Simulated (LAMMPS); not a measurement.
System: a melt made from SiC (zinc blende), 512 atoms, at 1600 K and 0 GPa, brought to that temperature within a few picoseconds.

Model: classical MD, pair style meam, file SiC.meam (LAMMPS).

```json
{
 "state_found": "slow or partial motion within 42 ps, no clear phase",
 "density": "2.821 ± 0.003 g/cm³",
 "volume_per_atom": "11.80 ± 0.01 Å³",
 "enthalpy_per_atom": "-5.357 ± 0.005 eV",
 "first peak of g(r), C-Si": "2.02 Å, height 5.8",
 "coordination number of C by Si": "3.47 (counted to 2.54 Å)",
 "coordination number of Si by C": "3.47 (counted to 2.54 Å)",
 "first peak of g(r), C-C": "1.62 Å, height 3.7",
 "coordination number of C by C": "0.81 (counted to 1.98 Å)",
 "mean_frequency_of_the_velocity_spectrum": "23.3 THz",
 "cost": "roughly 13 core-minutes"
}
```

Potential: file SiC.meam of the LAMMPS distribution.

Caution: at ambient pressure real SiC sublimes or decomposes before or as it melts, so the melt that this disordered, barely moving state was quenched from is the model's.

States go by the mean squared displacement: a species diffuses where it passes 1.5 Å², still rises and gives D over 1e-6 cm²/s; a crystal has left its structure where atoms lie 0.35 Å off their sites on average or a cubic box changes its shape by 3 %.

Uncertainties are statistical and leave out the potential's own error and the slow settling of the quenched solid: in the 42 ps at fixed volume that followed the run at 0 GPa, the mean pressure was -0.9 GPa, so the density is less certain than its bar says.
